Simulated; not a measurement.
**By hand: formation energy of BN (rock salt, Fm-3m) from the elements**

We look at the formation energy of BN (rock salt, Fm-3m) from the elements. Reaction: B (R-3m) + 1/2 N2 (gas) → BN (rock salt). Negative: the products are lower in energy. The value is per atom of the solid.

BN (rock salt, Fm-3m), 2 atoms in the cell; this is a structure built by hand that this text hasn't matched to a measured one. Conventional cell: a = b = c = 3.503 Å, α = β = γ = 90.00°.

Method: PAW, neutral cells at 0 K with nuclei at rest, on structures from PBE. The program runs with its default PAW set. Other levels take these structures. The lattices are those relaxed with PBE, so at other levels the solids can be strained, which adds to the spread. A dispersion term (D3(BJ), or D4 for r2SCAN) was computed beside these levels and is taken off wherever the name lacks it.

Total energies of the cells in eV, at zero smearing width. They compare only within one column; the weights balance every element.

```
cell            atoms  weight       r2SCAN          LDA
--------------  -----  ------  -----------  -----------
BN (rock salt)      2     +12   -540.25077   -523.02130
B (R-3m)           12      −1  -1878.64446  -1797.20532
N2 (gas)            2      −6   -769.61785   -747.14618
```

r2SCAN: 12 × (-540.25077) − (-1878.64446) − 6 × (-769.61785) = 13.342 eV; dividing by 24 atoms gives 0.56 eV/atom.

LDA: 12 × (-523.02130) − (-1797.20532) − 6 × (-747.14618) = 3.827 eV; dividing by 24 atoms gives 0.16 eV/atom.

What follows from the r2SCAN value: A formula unit of BN has 2 atoms, so it forms with 0.5559 × 2 = 1.112 eV, or 107.3 kJ/mol at 96.485 kJ/mol per eV.
